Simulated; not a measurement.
**TiCo2 (Fd-3m, No. 227, 6 atoms in the cell; start mp-695)**

The numbers are results of r²SCAN (PAW), not measurements.

Numerical settings: plane-wave cutoff 560 eV, 14×14×14 k mesh, Fermi–Dirac smearing 0.05 eV, spin-polarised start, scalar-relativistic PAW data made under PBE.

Cell (relaxed at this level):

Space group Fd-3m, origin choice 1 (No. 227); a = b = c = 6.6872 Å, α = β = γ = 90.00°

```
atom  site  symmetry       x       y       z
----  ----  --------  ------  ------  ------
Ti      8a      -43m  0.0000  0.0000  0.0000
Co     16d      .-3m  0.6250  0.6250  0.6250
```
(The calculation used a cell of 6 atoms; values per cell refer to that cell.)

For TiCo2 (Fd-3m, No. 227, 6 atoms in the cell; start mp-695), the band gap is none and the bulk modulus is 179 GPa.

Note: the magnetic order is ferrimagnetic (Co moments of about 1.5 μB, Ti moments of about 0.7 μB opposed to them) and was assumed, not searched for or taken from measurement; the relaxation could not lower the start's symmetry, so the cell can be a saddle point above a distorted one; the bulk modulus is −V dP/dV from two relaxed cells at ±2 % in volume.

The computed numbers hold no vibrational or temperature effects.

A start named mp-… is a Materials Project structure, which need not be a measured phase.
